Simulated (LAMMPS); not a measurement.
LAMMPS 22 Jul 2025, classical MD, ReaxFF (ffield.reax.ZnOH): a series of growing systems, each on 32 ranks.

- task: MD, nve
- potential: ReaxFF, ffield.reax.ZnOH
- shape (slab and sphere leave vacuum in the box): bulk
- temperature: 300 K
- steps: 100
- timestep: 0.25 fs
- neighbor skin: 2 Å
- neigh_modify: every 1 delay 0 check yes
- thermo: 100
- tolerance of fix qeq/reaxff: 1e-06
- newton: on (default)
- atom_modify sort (bins of 2 Å where set): 1000 (default)
- comm_style: brick (default)

Machine: one whole node, Arm Neoverse V2, 96 cores on 1 socket, no SMT, 1 L3 cache group; 94 cores' worth of CPU time may be used.

Wall times, medians of two to five repeats, each run alone on the node (launch to exit). Processes are pinned to neighbouring cores unless said otherwise. Build: PyPI wheel: MPICH, OPENMP and OPT packages. Other compilers and libraries give other times. Scratch files lie in a memory file system. A preparatory run goes ahead and isn't timed.

Measured:

```csv
system,replicate,neighbour list builds,wall time,peak memory
"ZnO, 512 atoms",4×4×4,0,1.3 s,1.2 GiB
"ZnO, 1728 atoms",6×6×6,0,1.9 s,1.5 GiB
"ZnO, 4096 atoms",8×8×8,0,2.8 s,1.8 GiB
```

Still to run:

```tsv
system	replicate
ZnO, 13824 atoms	12×12×12
ZnO, 32768 atoms	16×16×16
```

Problem. How long do the larger ones take, and how steeply does the time grow?

Solution. The two largest measured give a power of ln(2.8/1.9) / ln(4096/1728) = 0.45 in the count of atoms; the table sets what it predicts beside the runs.

```tsv
system	time by that power	neighbour list builds	wall time	peak memory
ZnO, 13824 atoms	4.8 s	0	5.9 s	2.8 GiB
ZnO, 32768 atoms	7.1 s	0	11 s	4.3 GiB
```

From the smallest system to the largest the time grows as the power 0.5 of the count of atoms; from step to step the powers are 0.3, 0.4, 0.6, 0.7. The largest part is pair forces (Pair) (66 %) in the smallest system and still the same (70 %) in the largest.
